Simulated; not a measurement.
Start from WS2 in the 2H-MoS2 type structure (space group P6_3/mmc, No. 194; a = 3.170 Å, c = 12.492 Å; layered, stacked along the Cartesian z axis). Axes: x lies along a and z along c of the hexagonal cell.

Calculations: r2SCAN+rVV10 (PAW, no spin-orbit coupling).

Before the change:

- Hole mass = 0.74 mₑ along c, 0.62 mₑ across (at Γ)
- Shortest interatomic distance = 2.407 Å

Now apply this change: uniaxial strain ε_xx = −1.36 %, all other strain components held at zero, atoms relaxed at fixed cell.

Problem. Estimate the effect on the hole mass.

Solution. The hole mass becomes 0.61 mₑ along y, 0.71 mₑ across (at Γ) (base: 0.74 mₑ along c, 0.62 mₑ across (at Γ)).

Problem. What does the calculation give for the shortest interatomic distance after the change?

Solution. The shortest interatomic distance shrinks by 0.008 Å to 2.399 Å.

With W present, leaving out spin-orbit coupling can change the band edges. The levels and masses belong to the bands next to the band gap. Effective masses come from finite differences of ±0.01 Å⁻¹. No phonon test of stability was made.
